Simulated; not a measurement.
Start of a relaxation of (GaP)5/(GaAs)1 zinc blende (110) superlattice on GaP:

```xyz
12
Lattice="3.8939 0.0000 0.0000 0.0000 5.5049 0.0000 0.0000 0.0000 11.8258" Properties=species:S:1:pos:R:3 pbc="T T T"
Ga     0.0000     0.0000     0.0000
P      1.9469     1.3762     0.0000
Ga     1.9469     2.7525     1.9469
P      0.0000     4.1287     1.9469
Ga     0.0000     0.0000     3.8939
P      1.9469     1.3762     3.8939
Ga     1.9469     2.7525     5.8408
P      0.0000     4.1287     5.8408
Ga     0.0000     0.0000     7.7878
P      1.9469     1.3762     7.7878
Ga     1.9469     2.7525     9.8068
As     0.0000     4.1287     9.8068
```

Computed with PBE (plane waves to 420 eV, PAW). Spin–orbit coupling is left out. Its k-point mesh 8×6×3, Fermi–Dirac width 0.01 eV.

Held fixed: cell quantities a, b, angles; free forces relaxed under 0.02 eV/Å.

Q: What does it relax into, and how much energy is released?

A: The energy falls by 0.058 eV, and the end has space group Pmm2, which the start had and the run cannot lower.

```xyz
12
Lattice="3.8939 0.0000 0.0000 0.0000 5.5049 0.0000 0.0000 0.0000 11.8065" Properties=species:S:1:pos:R:3 pbc="T T T"
Ga     0.0000     0.0156     0.0233
P      1.9469     1.3776    -0.0104
Ga     1.9469     2.7628     1.9352
P      0.0000     4.1323     1.9491
Ga     0.0000     0.0072     3.8875
P      1.9469     1.3843     3.8875
Ga     1.9469     2.7628     5.8399
P      0.0000     4.1323     5.8259
Ga     0.0000     0.0156     7.7517
P      1.9469     1.3776     7.7854
Ga     1.9469     2.6697     9.7908
As     0.0000     4.1342     9.7908
```
